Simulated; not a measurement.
The parent structure is ZnSiP$_{2}$ in the chalcopyrite structure (space group I-42d, No. 122).

ZnSiP2 is taken in the tetragonal space group I-42d (No. 122), the chalcopyrite structure, Pearson symbol tI16. Conventional cell: a = b = 5.3529 Å, c = 10.4456 Å, α = β = γ = 90.00°. Zn on 4a is coordinated by 4 P at 2.345 Å (tetrahedral). Si on 4b is surrounded by 4 P at 2.255 Å (tetrahedral). P on 8d is coordinated by 2 Si at 2.255 Å and 2 Zn at 2.345 Å (tetrahedral). (Neighbours: up to the widest gap in distance over summed covalent radii, below 1.35, at either atom; cation-cation and far metal-metal contacts left out.)
(The calculation used a cell of 8 atoms; values per cell refer to that cell.)

Levels (PAW, earlier PAW set): PBEsol (420 eV, no spin-orbit coupling); r2SCAN (500 eV, without spin-orbit coupling).

The geometry is relaxed with PBEsol.

- PBEsol band gap: 1.16 eV
- PBEsol pressure: 0.00 GPa
- PBEsol width of the top valence band: 1.30 eV
- PBEsol gap character: direct at Γ

Predict the band gap, pressure, width of the top valence band and gap character from r2SCAN.

The band gap grows by 0.36 eV to 1.52 eV; the pressure goes from zero to 0.98 GPa; the width of the top valence band hardly moves (1.30 eV against 1.32 eV); the gap character is still direct at Γ.

Single points use the geometry relaxed with PBEsol. Their cutoffs differ, which shifts pressures a little. No phonon test of stability was made.
